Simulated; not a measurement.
# PbI2: pressure series

The parent structure is PbI2 in the CdI2 type structure (space group P-3m1, No. 164; a = 4.5599 Å, c = 7.0539 Å).

Cell and atoms are relaxed at each pressure.

Computed with r2SCAN+rVV10, no spin-orbit coupling.

Two rows of this table had their results exchanged by mistake.

```json
[
 {"pressure": "pressure 0.9 GPa", "volume per atom (Å³)": "40.22", "shortest distance (Å)": "3.213", "band gap": "2.48 eV"},
 {"pressure": "pressure 2.1 GPa", "volume per atom (Å³)": "38.29", "shortest distance (Å)": "3.187", "band gap": "2.39 eV"},
 {"pressure": "pressure 4.5 GPa", "volume per atom (Å³)": "26.92", "shortest distance (Å)": "3.000", "band gap": "zero"},
 {"pressure": "pressure 9 GPa", "volume per atom (Å³)": "32.35", "shortest distance (Å)": "3.092", "band gap": "1.28 eV"},
 {"pressure": "pressure 15 GPa", "volume per atom (Å³)": "29.53", "shortest distance (Å)": "3.042", "band gap": "0.18 eV"},
 {"pressure": "pressure 22.5 GPa", "volume per atom (Å³)": "35.61", "shortest distance (Å)": "3.146", "band gap": "2.28 eV"},
 {"pressure": "pressure 30 GPa", "volume per atom (Å³)": "24.97", "shortest distance (Å)": "2.970", "band gap": "zero"}
]
```

### Question
Which two?

### Answer
The rows for pressure 4.5 GPa and pressure 22.5 GPa: the volume has to fall steadily with pressure, so 35.61 Å³ belongs to pressure 4.5 GPa and 26.92 Å³ to pressure 22.5 GPa.

The mesh was chosen for an insulator and is coarse for the gapless case. From pressure 30 GPa on, the axis ratios lie over 15 % from the base's, so the cell there is far from its starting form. With I and Pb present, leaving out spin-orbit coupling can change the band edges. Load acts through the strain it causes; cell and atoms are relaxed under it. Stability against distortions was not tested. No other phases were tried under pressure. All final runs are without spin polarisation. A zero or small gap of PbI2 under pressure 15 GPa can be the functional's error rather than a property of the material.
